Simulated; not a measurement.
Migration barriers of dopant-vacancy pairs in metallic hosts: PBE bands (plane waves to 420 eV, PAW, climbing-image NEB) beside the CHGNet universal potential on its own band (it has no charge state). Forward barriers of single hops from the lowest site run, static nuclei, no finite-size correction. The rows are a random draw from the bands that converged and passed our checks of state and shape. Saddle orders were checked for a part of the study's bands only and are not shown. Vacancies start on their lattice site; split forms were not set up.

| Defect | Route | Hop (Å), direction in the unit cell | End over start, densest mesh run (eV) | Cell and PBE mesh | CHGNet k-points | PBE (eV) | CHGNet (eV) |
|---|---|---|---|---|---|---|---|
| Al-vacancy pair (Al on Cu, Cu vacant) in fcc Cu, charge 0 | Al changes places with the vacancy (Al-vacancy distance between ideal sites 2.57 Å throughout) | 2.43 along (0.00, 0.47, 0.47) | 0.00 | 32 sites, 3×3×3 shifted | none | 0.61 | ___ |
| Al-vacancy pair (Al on Ag, Ag vacant) in fcc Ag, charge 0 | Al changes places with the vacancy (Al-vacancy distance between ideal sites 2.93 Å throughout) | 3.00 along (0.00, 0.51, 0.51) | 0.00 | 32 sites, 2×2×2 shifted | none | 0.43 | 0.50 |
| Al-vacancy pair (Al on Cu, Cu vacant) in fcc Cu, charge 0 | a nearby Cu jumps into the vacancy (Al-vacancy distance between ideal sites 2.57 → 4.45 Å) | 2.50 along (0.49, -0.49, 0.00) | 0.05 | 32 sites, 3×3×3 shifted | none | 0.77 | 0.56 |
| Ru-vacancy pair (Ru on Rh, Rh vacant) in fcc Rh, charge 0 | Ru changes places with the vacancy (Ru-vacancy distance between ideal sites 2.71 Å throughout) | 2.73 along (0.00, 0.50, 0.50) | 0.00 | 32 sites, 2×2×2 shifted | none | 2.13 | ___ |
| Zr-vacancy pair (Zr on Cu, Cu vacant) in fcc Cu, charge 0 | Zr changes places with the vacancy (Zr-vacancy distance between ideal sites 2.57 Å throughout) | 1.76 along (0.00, 0.34, 0.34) | 0.00 | 32 sites, 3×3×3 shifted | none | 0.18 | 0.19 |
| Al-vacancy pair (Al on Ag, Ag vacant) in fcc Ag, charge 0 | a nearby Ag jumps into the vacancy (Al-vacancy distance between ideal sites 2.93 Å throughout) | 2.74 along (-0.47, 0.47, 0.00) | 0.00 | 32 sites, 2×2×2 shifted | none | 0.34 | 0.35 |
| Zr-vacancy pair (Zr on Cu, Cu vacant) in fcc Cu, charge 0 | a nearby Cu jumps into the vacancy (Zr-vacancy distance between ideal sites 2.57 → 4.45 Å) | 2.41 along (0.48, -0.46, 0.01) | 0.15 | 32 sites, 3×3×3 shifted | none | 0.59 | 0.46 |
| Al-vacancy pair (Al on Rh, Rh vacant) in fcc Rh, charge 0 | a nearby Rh jumps into the vacancy (Al-vacancy distance between ideal sites 2.71 Å throughout) | 2.69 along (-0.50, 0.50, 0.00) | 0.00 | 32 sites, 2×2×2 shifted | none | 1.59 | 0.68 |

### Question
What belongs in the gaps?

### Answer

- Al-vacancy pair (Al on Cu, Cu vacant) in fcc Cu, charge 0, CHGNet (eV): 0.57
- Ru-vacancy pair (Ru on Rh, Rh vacant) in fcc Rh, charge 0, CHGNet (eV): 0.90
